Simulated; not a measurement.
Input and output of a self-consistent single point for a (100) slab of ZnS (cut from a parent of space group no. 186; 12 atoms in the cell) (unnamed code).

Computed with PBEsol, default PAW files made with PBE (plane waves; the unnamed code).

```yaml
crystal:
  lattice:
    - [3.80090, 0.00000, 0.00000]
    - [0.00000, 6.22870, 0.00000]
    - [0.00000, 0.00000, 21.68061]
  atoms:
    - { symbol: Zn, position: [0.25000, 0.00000, 0.32287] }
    - { symbol: Zn, position: [0.75000, 0.50000, 0.37348] }
    - { symbol: S, position: [0.25000, 0.37500, 0.32287] }
    - { symbol: S, position: [0.75000, 0.87500, 0.37348] }
    - { symbol: Zn, position: [0.75000, 0.00000, 0.47470] }
    - { symbol: Zn, position: [0.25000, 0.50000, 0.52530] }
    - { symbol: S, position: [0.75000, 0.37500, 0.47470] }
    - { symbol: S, position: [0.25000, 0.87500, 0.52530] }
    - { symbol: Zn, position: [0.25000, 0.00000, 0.62652] }
    - { symbol: Zn, position: [0.75000, 0.50000, 0.67713] }
    - { symbol: S, position: [0.25000, 0.37500, 0.62652] }
    - { symbol: S, position: [0.75000, 0.87500, 0.67713] }
```

Reference input (self-consistent single point, DFT, PBEsol, plane waves, default PAW files made with PBE): basis.ecutwfc = 420 eV; kpoints.mp_grid.grid = 5 3 1; hamiltonian.xc = pbesol; hamiltonian.pseudopotentials = {kind: paw} (the program's default PAW files); scf.occupations.method = fermi_dirac; scf.occupations.width = 0.02 eV. This run's input differs from it in these lines:

Unnamed-code input:
```diff
@@ -20,3 +20,3 @@
 basis:
-  ecutwfc: 420.0
+  ecutwfc: 250.0
 kpoints:
```

Log, with long lists cut:

```
SCF iter   1: F=—  HF=-24995.926902 eV  |F-HF|=—  |Δ(HF+E_count)|=         —  Δρ=1.13e-2  dr2=3.26e-1  ethr=1.77e-3  ⟨swp⟩=10.5  Hψ=2013  notcnv=0  defer=5
all-band conjugate gradients solve this SCF's bands
preconditioner: auto → Resta (q_TF=auto, 2.104 Å⁻¹)
SCF iter   2: F=—  HF=-24994.981407 eV  |F-HF|=—  |Δ(HF+E_count)|=   9.45e-1  Δρ=1.29e-2  dr2=5.36e-1  ethr=3.02e-4  ⟨swp⟩=2.3  Hψ=828  notcnv=0  defer=26
   [... lines left out ...]
SCF iter   6: F=—  HF=-24994.902211 eV  |F-HF|=—  |Δ(HF+E_count)|=   2.74e-4  Δρ=8.83e-5  dr2=2.21e-5  ethr=1.67e-7  ⟨swp⟩=2.0  Hψ=675  notcnv=0  defer=26
SCF iter   7: F=—  HF=-24994.901771 eV  |F-HF|=—  |Δ(HF+E_count)|=   4.40e-4  Δρ=1.20e-5  dr2=1.17e-6  ethr=2.05e-8  ⟨swp⟩=2.0  Hψ=692  notcnv=0  defer=26
SCF iter   8: F=—  HF=-24994.901769 eV  |F-HF|=—  |Δ(HF+E_count)|=   1.97e-6  Δρ=4.98e-6  dr2=2.14e-7  ethr=1.08e-9  ⟨swp⟩=2.0  Hψ=676  notcnv=0  defer=26
SCF iter   9: F=-24994.901766 eV  HF=-24994.901766 eV  |F-HF|=4.23e-8  |Δ(HF+E_count)|=   3.24e-6  Δρ=3.67e-6  dr2=5.45e-8  ethr=9.26e-11  ⟨swp⟩=14.7  Hψ=2015  notcnv=0
SCF 1 converged in 9 iterations: F = -24994.901766 eV  dr2 = 5.45e-8
Free energy (F): -24994.901766 eV
Internal energy: -24994.901766 eV  (E = F + TS)
E sigma→0 (E₀):  -24994.901766 eV
Fermi energy:    0.551885 eV
--- Forces (eV/Å), atoms counted from 1 ---
  atom   1  Zn     0.00000000     1.09213201     1.25411216
  atom   2  Zn    -0.00000000    -0.55171808    -0.37414446
  atom   3  S     -0.00000000    -0.34556610    -0.32724056
  atom   4  S     -0.00000000    -0.33010945    -0.89186302
  atom   5  Zn     0.00000000     0.14455844     0.26671460
  atom   6  Zn     0.00000000     0.14455844    -0.26671460
  atom   7  S      0.00000000    -0.00929012     0.39040094
  atom   8  S      0.00000000    -0.00929012    -0.39040094
  atom   9  Zn    -0.00000000    -0.55171808     0.37414446
   [... lines left out ...]
  atom  12  S     -0.00000000    -0.34556610     0.32724056
--- Stress (GPa, compression-positive) ---
       -0.635093      -0.000000      -0.000000
       -0.000000      -1.479516      -0.000000
       -0.000000      -0.000000      -0.270532
  P = ⅓ Tr σ = -0.7950 GPa (-7.950 kbar)
  The stress holds the Pulay correction. Without it, at fixed plane waves, as pw.x and ABINIT print it: P = -15.2768 GPa
```

The run converged in 9 iterations. Against the reference run the free energy goes up by 597 meV/atom, the largest force goes from 1.731 to 1.663 eV/Å and the gap on the mesh goes from 1.308 to 1.377 eV.

The starting cell has typed, rounded lattice constants, without a prior relaxation at this level. The slab is cut from that crystal, and its faces are unrelaxed. Its lattice was rescaled by up to half a per cent. Spin polarisation is off, though cut faces can carry moments; a gap of a slab can lie between surface states. Forces in this geometry exceed 1 eV/Å. The cutoff lies below the one recommended for these files.
